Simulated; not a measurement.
# Effective masses and thermopower of GaN (I-4m2)

Here is the system:

```
GaN
1.0
    0.00000     2.20434     2.38846
    2.20434     0.00000     2.38846
    2.20434     2.20434     0.00000
Ga N
1 1
Direct
  0.00000   0.00000   0.00000
  0.25000   0.25000   0.25000
```

The numbers are results of PBE with spin-orbit coupling, rigid bands (plane waves, PAW), not measurements. Condition of this run: uniaxial stress along [001] of -12 GPa (compression positive) (the target of the relaxation). How the cell was made: cell and atoms relaxed with PBEsol, then loaded as said.

| Quantity | Value |
|---|---|
| band gap | 1.46 eV |
| electron conductivity mass (300 K, dilute) | 0.150 (x), 0.150 (y), 0.171 (z) mₑ |
| hole conductivity mass (300 K, dilute) | 0.64 (x), 0.64 (y), 0.98 (z) mₑ |
| effective density of states N_c (300 K) | 1.5e18 cm⁻³ |
| effective density of states N_v (300 K) | 6.9e19 cm⁻³ |
| density-of-states mass, electrons | 0.153 mₑ |
| density-of-states mass, holes | 1.96 mₑ |
| Seebeck coefficient, n-type 1e19 cm⁻³, 300 K | -93 μV/K |
| best n-type power factor at 300 K for τ = 10 fs (best axis; densities from 1e16 to 1e21 cm⁻³ tried, whether or not they can be reached) | 1.54 μW/(cm·K²) at 3e18 cm⁻³ |
| Seebeck coefficient, p-type 1e19 cm⁻³, 300 K | 384 μV/K |
| best p-type power factor at 300 K for τ = 10 fs (best axis; densities from 1e16 to 1e21 cm⁻³ tried, whether or not they can be reached) | 17.4 μW/(cm·K²) at 3e20 cm⁻³ |

Rigid bands; masses and Seebeck coefficients take one relaxation time τ for all states and one kind of carrier; polarons and phonon drag are left out. Geometry: cell and atoms relaxed with PBEsol.
